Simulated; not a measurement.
The reference is ZnO in the wurtzite structure (space group P6_3mc, No. 186; a = 3.230 Å, c = 5.214 Å). Axes: x lies along a and z along c of the hexagonal cell.

Calculations: PBEsol/PAW, no SOC.

For the base:

| Property | Result |
|---|---|
| Gap character | direct at Γ |

Now apply this change: tensor shear ε_xz = +1.33 % (engineering shear γ = 0.0266); the atoms relax in the strained cell.

### Question
Estimate the effect on the gap character and stress.

### Answer
The gap character stays direct at Γ; the stress (xx, yy, zz, yz, xz, xy; compression positive) comes out as (-0.06, -0.01, 0.00, 0.00, -0.96, 0.00) GPa.

No phonon test of stability was made. k-point labels follow each cell's own Brillouin zone.
